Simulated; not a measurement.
# MgSe, thickness series

Base system: MgSe in the rock salt structure (space group Fm-3m, No. 225; a = 5.472 Å). Axes: x, y, z lie along the cube axes.

Free-standing slabs (2 atom(s) a layer) normal to the z axis with 15 Å of vacuum; in-plane cell held at bulk.

Method: r2SCAN/PAW, no spin-orbit coupling.

Notes on the quantities. excess energy per area of both faces: slab less bulk energy over the cell's area: twice a surface energy.

```csv
change,excess energy per area of both faces,gap character,smallest direct gap,thickness between the outermost nuclei
base,–,–,3.44 eV,–
1 layer,–,direct at M,–,–
2 layers,0.69 J/m²,…,3.29 eV,3.01 Å
3 layers,0.83 J/m²,"indirect, Γ–X (50 % along) → M",3.05 eV,5.62 Å
4 layers,0.78 J/m²,"indirect, Γ–X (29 % along) → M",…,8.41 Å
5 layers,0.80 J/m²,"indirect, Γ → M",2.87 eV,11.12 Å
6 layers,0.79 J/m²,"indirect, Γ → M",2.79 eV,13.87 Å
7 layers,0.79 J/m²,"indirect, Γ → M",2.72 eV,16.60 Å
```

Problem. Some entries are withheld; estimate them.

Solution. 
- 2 layers, gap character: indirect, a point between Γ and X → M
- 4 layers, smallest direct gap: 3.04 eV

The excess energy carries the mismatch between the slab's and the bulk's meshes. The slabs' direct gaps don't tend to the bulk's direct gap: the bulk's conduction band minimum at X along the slab normal folds onto Γ, so the thick limit is the bulk's indirect gap (Γ → X, 2.48 eV). The single layer is held flat by symmetry. Whether these cells are dynamically stable was not tested. Labels are those of the standard path for the cell's own space group.
